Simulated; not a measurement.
Base system: GaSb in the zinc blende structure (space group F-43m, No. 216).

```
GaSb
1.0
    0.00000     3.10671     3.10671
    3.10671     0.00000     3.10671
    3.10671     3.10671     0.00000
Ga Sb
1 1
Direct
  0.00000   0.00000   0.00000
  0.25000   0.25000   0.25000
```

Cartesian axes are those of the cell as printed.

Method: Kohn–Sham DFT with the PBE functional, run with PAW and 420 eV plane waves, no spin-orbit coupling.

Before the change:

Pressure: 0.0 GPa

The change: a pure shear with ε_xy = ε_yx = 0.0057; the atoms relax in the strained cell.

**Question.** Estimate the effect on the pressure.

**Answer.** The pressure (mean of the normal stresses, compression positive) stays 0.0 GPa.

**Question.** What happens to the energy relative to the base?

**Answer.** The energy grows by 0.4 meV/atom.

No phonon test of stability was made. The final runs are not spin-polarised.
